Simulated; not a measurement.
**V_O+Y_Zr+Y_Zr (monoclinic ZrO2 host)**

Method: PBE, PAW (plane waves to 420 eV). Cell: 96 sites, 2×2×2; final energies on a 2×2×2 shifted mesh. Sites at the start: the O(1,3-fold) site; Zr 2.06 Å away; Zr 2.17 Å away. Energies of charged states are corrected for periodic images (point charge plus alignment at distant sites). Dielectric constants: PBE linear response of the host. These values are not converged in cell size to better than tenths of an eV.  Spin–orbit coupling is left out. Each state is the lowest found from its start.

```
charge         moment (μB)  point group  largest move off a lattice site (Å)  image correction with alignment (eV)
------  ------------------  -----------  -----------------------------------  ------------------------------------
+1*                    1.0           C1                                 0.29                                     –
0       not spin-polarised           C1                                 0.30                                  0.00
−1                     1.0           C1                                 0.15                                  0.15
```

* At this level the carrier isn't localised at the defect: at charge +1 holes occupy the valence band. Such a state is shallow or no state of the defect, and this cell gives it no level.

Point groups are those of the whole cell at tolerances of 0.03 and 0.1 Å ("near" where only the looser one holds); none is given for unsettled states.

Transition levels above the valence-band maximum: ε(0/−1) = 3.05 eV. On the lower envelope of the bound states, inside the gap: (0/−1) at 3.05 eV.

Flagged in the runs: a host whose relaxation on this sampling wasn't shown to rest, a strain field that reaches the edge of the cell.

All states together cost around 4 core-hours (rough).
